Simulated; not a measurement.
System: ZrCl4 (P2/c, No. 13). Method: r²SCAN-D4 (plane waves, PAW).

Settings: plane-wave cutoff 500 eV, 8×6×8 k mesh (along the axes of the cell as run), gaussian smearing 0.02 eV, scalar-relativistic PAW data made under PBE.

Computed at the level's own relaxed cell.

Problem. Estimate the equilibrium volume per atom and band gap that the calculation returns.

Solution. 
* **equilibrium volume per atom**: 28.27 Å³/atom
* **band gap**: 4.05 eV (on the SCF k mesh)

Note: a distance lies near a switch of the dispersion term, which can move the cell.

Spin–orbit coupling is not included.

Computed values are for the static lattice.

Cost on a shared machine: roughly 29 core-minutes.
